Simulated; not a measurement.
Given:

```
K
1.0
    5.36741     0.00000     0.00000
    0.00000     5.36741     0.00000
    2.68370    -2.68370     2.58267
K
1
Direct
  0.00000   0.00000   0.00000
```

No spin polarisation.

Level of theory: PBE (PAW, no spin-orbit coupling). Settings: 18×18×18 k-points, 0.1 eV Fermi–Dirac smearing.

**Question.** What space group does the calculation give?

**Answer.** I4/mmm (No. 139).

**Question.** What band gap does the calculation give?

**Answer.** Zero.

**Question.** What mean in-plane stress (compression positive) does the calculation give?

**Answer.** 0.0 GPa.

The cells carry an imposed strain or load. Stability against distortions was not tested. The cell was made from K in the bcc (W type) structure (space group Im-3m, No. 229) by this change: biaxial strain +1.50 %, plane normal [001], relaxed out of plane.
